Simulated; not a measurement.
# Response to strain in Al2Pt

Base system: Al2Pt (space group Fm-3m, No. 225; a = 5.897 Å; relaxed with 0.1 eV smearing).

Strains are applied to the cell and any free atomic positions relax.

All numbers come from an electronic-structure code, PBEsol, PAW, cutoff 420 eV, without spin-orbit coupling.

Candidates:
(a) isotropic strain −1.50 %
(b) isotropic strain −1.00 %
(c) isotropic strain −2.50 %
(d) isotropic strain +0.50 %

Notes on the quantities. energy relative to the base: free energy F.

Q: Order them by energy relative to the base, highest first.

A: (c) isotropic strain −2.50 % (+45 meV/atom), (a) isotropic strain −1.50 % (+16 meV/atom), (b) isotropic strain −1.00 % (+6.9 meV/atom), (d) isotropic strain +0.50 % (+1.6 meV/atom)

Whether these cells are dynamically stable was not tested. The final runs are not spin-polarised.
